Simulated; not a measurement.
SnI4 (P-43m, No. 215, 5 atoms in the cell; start mp-571436; a measured phase of this formula has another space group) was calculated with HSE06 (PAW).

Settings: plane-wave cutoff 500 eV, 4×4×4 k mesh, gaussian smearing 0.02 eV, scalar-relativistic PAW data made under PBE.

Cell (relaxed with PBEsol):

```xyz
5
Lattice="6.1758 0.0000 0.0000 0.0000 6.1758 0.0000 0.0000 0.0000 6.1758" Properties=species:S:1:pos:R:3 pbc="T T T"
Sn     0.0000     0.0000     0.0000
I      1.5485     4.6273     4.6273
I      4.6273     4.6273     1.5485
I      4.6273     1.5485     4.6273
I      1.5485     1.5485     1.5485
```

### Question
Predict the band gap.

### Answer

- band gap: 1.91 eV (on the SCF k mesh)

Note: cell and atoms aren't relaxed at this level (pressure 0.4 GPa); the crystal is built of separate SnI4 molecules held together by weak binding, and neither this level nor the PBEsol relaxation has a dispersion term, so their spacing can be off.

Spin–orbit coupling is not included; with these elements it can move the gap by several tenths of an eV or more.

Computing time: very roughly 7 core-minutes.

A start named mp-… is a Materials Project structure, which need not be a measured phase.
